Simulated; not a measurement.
# Antifluorite K2Te

Method: PBE-D4 (plane waves, PAW).

Settings: plane-wave cutoff 520 eV, scalar-relativistic PAW data made under PBE.

Cell (relaxed at this level):

```yaml
crystal:
  lattice:
    - [0.00000, 4.07428, 4.07428]
    - [4.07428, 0.00000, 4.07428]
    - [4.07428, 4.07428, 0.00000]
  atoms:
    - { symbol: K, position: [0.25000, 0.25000, 0.25000] }
    - { symbol: K, position: [0.75000, 0.75000, 0.75000] }
    - { symbol: Te, position: [0.00000, 0.00000, 0.00000] }
```

equilibrium volume per atom: 45.09 Å³/atom
lattice constant a: 8.149 Å

Note: the relaxation could not lower the start's symmetry, so the cell can be a saddle point above a distorted one.

Spin–orbit coupling is not included.

The computed numbers hold no vibrational or temperature effects.
